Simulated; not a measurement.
## A computed series for Na2S: response to strain

Base system: Na₂S in the anti-fluorite structure (space group Fm-3m, No. 225).

```xyz
3
Lattice="0.0000 3.2507 3.2507 3.2507 0.0000 3.2507 3.2507 3.2507 0.0000" Properties=species:S:1:pos:R:3 pbc="T T T"
Na     1.6253     1.6253     1.6253
Na     4.8760     4.8760     4.8760
S      0.0000     0.0000     0.0000
```

Cartesian axes are those of the cell as printed.

Strains are applied to the cell and any free atomic positions relax; under biaxial strain the out-of-plane vector relaxes too.

Calculations: PBEsol, no spin-orbit coupling.

Notes on the quantities. energy relative to the base: free energy F.

```csv
"biaxial strain, plane normal [111], relaxed out of plane (%)",energy relative to the base (meV/atom)
-2.5,5.6
-2.08,3.9
-1.67,2.5
-1.25,1.4
-0.83,0.6
-0.42,?
0,0.0
```

Question: Fit ΔE = Aε² + Bε³ (ε in %) to the rows shown and predict the withheld row.

Answer: Least squares on the printed values gives A = 0.898 and B = 9.7e-5 meV/atom (largest residual 0.0 meV/atom); this predicts 0.2 meV/atom, and the run gives 0.2 meV/atom, in agreement.

No phonon test of stability was made.
